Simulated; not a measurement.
Consider a (001) superlattice of 4 unit cells of SrVO3 and 4 of NaTaO3 (both in the cubic perovskite type), in-plane lattice that of NaTaO3; the last plane of NaTaO3 is replaced by that of SrVO3, so both interfaces are alike; the cell holds Sr4O24V5Na4Ta3 (NaTaO3 held in this type, which need not be the stable form; untilted and non-polar, as the cell's symmetry holds it, where a distortion can lie lower).

The numbers are results of PBE (plane waves to 420 eV, PAW), not measurements. Spin–orbit coupling is left out; the runs are not spin-polarised. Its k-point mesh 9×9×2, Fermi–Dirac width 0.05 eV.

**Question.** Predict its period.

**Answer.** 
| Item | Value |
|---|---|
| period | 30.73 Å |
| in-plane lattice vector | 3.977 Å |
| in-plane strain of bulk SrVO3 held on this lattice | +3.08 % |
| band offsets | not given, since the middle of a layer isn't like its bulk (the averaged potential bends, or planes rumple or pair) |
